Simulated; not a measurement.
Cell and atoms of amorphous Si30N44Hf3: The frame is taken from the quench, at a set temperature of 300 K (mean kinetic temperature of the stretch 369 K), run with the CHGNet potential and a short-range wall. N atoms were pushed apart under 1.9 Å during the dynamics, to hinder bonds among them. The volume is set by the preparation, not predicted. It is a model cell: composition and starting density were chosen by hand, and all elements were melted together. The stretch lasted under a few ps.

```
Hf3N44Si30
1.0
    9.54683     0.00000     0.00000
    0.00000     9.54683     0.00000
    0.00000     0.00000     9.54683
Si N Hf
30 44 3
Cartesian
  3.63060   8.07320   9.50210
  8.25928   8.94547   6.29162
  6.54355   8.75621   8.47181
  6.44885   7.09780   5.89379
  0.65485   0.98028   7.62124
  8.00754   0.60779   0.32209
  3.73512   7.67833   4.97818
  2.40780   4.83833   7.83196
  6.76590   3.15671   5.22793
  4.02008   6.21549   2.33637
  2.70402   1.18139   0.54050
  7.06485   5.55017   3.34870
  2.67133   3.70902   0.96605
  1.25887   6.35601   0.29168
  4.60835   5.07507   6.30566
  2.31906   8.36224   2.22648
  8.71692   7.29713   3.92280
  2.55454   4.18414   4.01192
  7.49039   2.18091   2.93119
  5.76617   2.33262   0.13168
  1.47688   5.89091   5.24988
  0.52781   1.45877   2.43216
  5.70654   0.55437   5.64301
  3.36290   1.97091   7.86948
  7.96692   6.86695   0.69527
  1.53700   7.71670   7.21871
  3.75490   2.63222   5.69189
  0.13476   2.88375   5.24725
  7.60639   2.06634   7.72118
  5.05872   6.24259   8.92181
  1.46420   7.08306   1.72352
  2.86437   3.35214   7.03006
  8.45693   1.26477   1.78297
  3.51837   7.68791   3.23555
  2.12403   7.59522   8.81350
  4.11386   6.62498   0.73565
  3.17839   4.61443   2.42234
  5.42540   5.54600   2.90183
  7.49579   6.37231   4.79378
  6.08969   2.65472   1.75307
  6.39441   1.66111   4.36673
  1.79643   2.27387   1.45876
  0.93739   1.68853   6.13580
  8.08568   6.56865   2.42325
  8.47939   8.85260   4.61436
  7.09554   0.62918   6.71289
  8.85393   1.41675   8.65035
  1.40356   0.07705   2.83104
  2.54782   8.42859   5.95907
  9.22682   6.17977   9.28207
  2.17996   0.96374   8.41500
  3.37208   9.33533   1.13812
  3.98471   2.42398   9.46236
  5.18387   3.67465   5.60033
  4.01806   5.31643   7.87281
  1.27585   5.87994   6.92670
  6.41478   0.81494   9.23888
  6.09415   5.73009   6.75924
  4.36241   1.30790   6.53973
  5.32960   8.33002   5.26421
  7.25511   3.89102   3.76199
  3.34451   5.73330   5.06768
  7.36712   7.75816   7.21799
  0.79471   7.13904   4.36449
  3.12320   2.56093   4.10218
  6.68619   5.91794   9.46290
  4.98148   8.10507   8.42353
  7.74744   8.50547   0.24178
  6.82865   3.26877   8.54785
  8.13681   3.11538   6.29778
  0.21646   8.89730   7.06416
  1.87795   4.74169   9.44012
  0.98410   4.26807   4.64929
  9.33428   2.15626   3.79803
  7.78946   5.13269   8.04027
  5.01656   3.48910   3.22708
  1.00237   9.41195   4.81765
```

Method: PBE, scalar-relativistic without spin-orbit coupling (plane waves to 420 eV, PAW). Sampling: the zone centre alone; Fermi-Dirac width 0.02 eV; no spin polarisation.

Problem. What static pressure (without the ions' kinetic part) does the frame have on this sampling and cutoff?

Solution. 8.54 GPa

Problem. Which atoms bear the largest forces, and how large is the r.m.s. force component?

Solution. N47 (3.93 eV/Å along [0.89, 0.09, -0.44]), N73 (3.02 eV/Å along [0.54, 0.83, 0.15]), N69 (2.70 eV/Å along [-0.84, 0.33, 0.44]), Si30 (2.57 eV/Å along [0.78, 0.40, -0.47]), Si9 (2.29 eV/Å along [0.94, 0.13, 0.30]), Si29 (2.28 eV/Å along [-0.15, -0.37, -0.92]), N65 (2.15 eV/Å along [0.61, 0.61, 0.51]), Si7 (2.12 eV/Å along [-0.27, 0.31, -0.91]). The r.m.s. component is 0.92 eV/Å.
